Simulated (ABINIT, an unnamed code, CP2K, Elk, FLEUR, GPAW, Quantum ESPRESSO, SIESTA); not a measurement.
## HgS (F-43m, 2 atoms in the cell) computed with different codes at matched settings

Self-consistent single point, at a second geometry (lattice scaled by 0.98). First geometry:

```xyz
2
Lattice="0.0000 2.9250 2.9250 2.9250 0.0000 2.9250 2.9250 2.9250 0.0000" Properties=species:S:1:pos:R:3 pbc="T T T"
Hg     0.0000     0.0000     0.0000
S      1.4625     1.4625     1.4625
```

Shared settings, as the unnamed code writes them: kpoints.mp_grid.grid = 5 5 5; scf.occupations.method = fermi_dirac; scf.occupations.width = 0.01 eV. Potentials and cutoffs stand in the table.

| code | model | ΔF from the first geometry (meV/atom) | pressure (GPa) | cutoff |
|---|---|---|---|---|
| ABINIT | PBE, norm-conserving pseudopotentials (PseudoDojo nc-sr-05 PBE standard) | 61.2 | 9.24 | 898 eV |
| Elk | PBE, all-electron FP-LAPW, Elk's shipped species files, APW+lo basis with extra local orbitals | 71.5 | – | rgkmax 7.5 |
| CP2K | PBE, GPW, DZVP-MOLOPT-SR-GTH basis, GTH-PBE potentials (GTH_POTENTIALS) | 70.0 | 10.26 | grid 500 Ry |
| Quantum ESPRESSO | PBE, PseudoDojo standard norm-conserving (PBE) pseudopotentials | 61.2 | 9.24 | 70 Ry |
| unnamed code | PBE, default PAW files | 61.9 | 9.30 | 420 eV |
| FLEUR | PBE, all-electron FLAPW (FLEUR), scalar-relativistic valence | 56.9 | – | Kmax 4.6 1/bohr |
| GPAW | PBE, GPAW PAW datasets PBE (gpaw-data 1.0.1) | 68.2 | 10.05 | 600 eV |
| SIESTA | GGA PBE, numerical atomic orbitals TZP, PseudoDojo PBE standard norm-conserving potentials (rewritten from UPF to PSML) | 54.8 | 8.91 | grid 300 Ry |

A dash marks a value that a program does not give, or that is left out as unsure.

No clean gap comes from ABINIT, Elk, CP2K, Quantum ESPRESSO, the unnamed code, GPAW and SIESTA: levels at the Fermi energy touch, overlap or are partly filled at this smearing.

On the unnamed code's run: spin-orbit coupling is off.

The spread over the programs that give each value: ΔF from the first geometry within 16.7 meV/atom; pressure within 1.35 GPa.

CP2K and SIESTA use small atom-centred bases, whose incompleteness enters pressures, forces and empty levels differently from a plane-wave cutoff. Elk and FLEUR treat all electrons, but the usual bases taken here (sphere radii, linearisation, local orbitals, empty states) were not tested for convergence, so the values are no reference for the others. The unnamed code's pressure is given at a fixed set of plane waves, as the other plane-wave codes print theirs; with its correction for the finite basis it is 9.34 GPa.

The starting cell has typed, rounded lattice constants, without a prior relaxation at this level. For this run, on top of that: lattice scaled by 0.98.

Keys are those of the unnamed code.
